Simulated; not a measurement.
# ZrO2: alloy series

The parent structure is ZrO2 in the fluorite structure (space group Fm-3m, No. 225).

```xyz
3
Lattice="0.0000 2.5579 2.5579 2.5579 0.0000 2.5579 2.5579 2.5579 0.0000" Properties=species:S:1:pos:R:3 pbc="T T T"
Zr     0.0000     0.0000     0.0000
O      1.2790     1.2790     1.2790
O      3.8369     3.8369     3.8369
```

The other end (x = 1) is ZrC2 in the fluorite structure (space group Fm-3m, No. 225; a hypothetical phase, not in the database extracts checked): 12.75 Å³/atom, gap zero; this end may not be an ambient phase.

C replaces a fraction x of O; each row is one arrangement (x, atoms in the cell, starting space group or random), fully relaxed.

Computed with PBE/PAW, scalar-relativistic without spin-orbit coupling, earlier PAW set.

Notes on the quantities. deviation of the volume from the linear: Vegard-type) interpolation; mixing energy: to 0.01 eV only: unlike meshes or grids; against an end that may be hypothetical.

```tsv
case	deviation of the volume from the linear	mixing energy	density
base	–	–	6.11 g/cm³
x(C) = 0.25, 12 atoms, I-42d	+2.0 %	+0.31 eV/atom	5.69 g/cm³
x(C) = 0.25, 12 atoms, P4_2/nmc	+2.4 %	+0.27 eV/atom	5.67 g/cm³
x(C) = 0.5, 12 atoms, P-4m2	+1.7 %	[?]	5.43 g/cm³
x(C) = 0.625, 12 atoms, Cm	-6.7 %	-0.50 eV/atom	5.77 g/cm³
x(C) = 0.625, 12 atoms, Pmm2	[?]	-0.59 eV/atom	5.12 g/cm³
x(C) = 0.667, 9 atoms, Imm2	+4.7 %	-0.38 eV/atom	5.10 g/cm³
```

Question: Complete the table.

Answer: 
- x(C) = 0.5, 12 atoms, P-4m2, mixing energy: +0.22 eV/atom
- x(C) = 0.625, 12 atoms, Pmm2, deviation of the volume from the linear: +5.1 %

These are small ordered cells, not random alloys; other orderings at the same x differ. Whether these cells are dynamically stable was not tested. The final runs are not spin-polarised. ZrC2 has a high density of states at the Fermi level and may be magnetic at this level. Under x(C) = 0.625, 12 atoms, Cm and x(C) = 0.625, 12 atoms, Pmm2 the cell changed shape so far that it is another structure. This is not the structure that ZrO2 has at room temperature and ambient pressure. A zero or small gap of Zr4C5O3 can be the functional's error rather than a property of the material.
